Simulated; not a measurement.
Functionals compared on F on the 1x1 (111) surface of fcc Al, one in a 2x2 cell, started at the site 'top Al', in the program (plane waves, PAW). The structure was relaxed with PBE; the other rows are single points on it, each with its references at the same level. Cutoff 420 eV (500 eV for r2SCAN).

Model: 17-atom slab, 7.0 Å thick at the start under the adsorbate (thin: gaps and levels are the slab's own), 6x6x1 mesh, Fermi-Dirac 0.1 eV, dipole correction, 8 atoms held, the rest relaxed; held to the start's symmetry, so lower structures may exist; no spin, no spin-orbit, no U, no dispersion correction. At the end it is bonded to Al. In PBE it is, or lies within 0.03 eV of, the lowest of the starts that converged. These notes are the PBE run's. Adsorption energies are against ½ F2(g). A negative adsorption energy means that the adsorbate is more stable on the surface than in its reference.

```tsv
functional	adsorption energy (eV)	work function of the top face (eV)	change of the work function (eV)	rough cost of the single point
PBE	-4.01	5.66	1.63	–
RPBE	-3.89	5.58	1.62	very roughly 26 core-seconds
r2SCAN	-4.24	5.76	1.68	around 60 core-seconds (rough)
```

The program is a code for electronic structure.
